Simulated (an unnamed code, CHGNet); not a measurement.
## Formation enthalpy of CoGe (C2/m, No. 12, 8 atoms in the cell; start mp-21237) at several levels of theory

No measured value is used here.

Task: Put these levels in order of the formation enthalpy that they give for CoGe (C2/m, No. 12, 8 atoms in the cell; start mp-21237), smallest first: CHGNet-r²SCAN, LDA (unnamed code), PBE-D4 (unnamed code), r²SCAN+rVV10 (unnamed code).

Result: LDA (-0.333 eV/atom), PBE-D4 (-0.274 eV/atom), CHGNet-r²SCAN (-0.145 eV/atom), r²SCAN+rVV10 (-0.085 eV/atom)

r²SCAN+rVV10, LDA, CHGNet-r²SCAN, PBE-D4: the relaxation could not lower the start's symmetry, so the cell can be a saddle point above a distorted one. Each level is taken at its own relaxed cell. The unnamed code's density-functional and Hartree–Fock values are scalar-relativistic unless marked +SOC, with PAW data made under PBE.

Machine-learned potentials (CHGNet-r²SCAN) are trained on DFT data: a solid inside that data is no test of them.

A start named mp-… is a Materials Project structure, which need not be a measured phase.
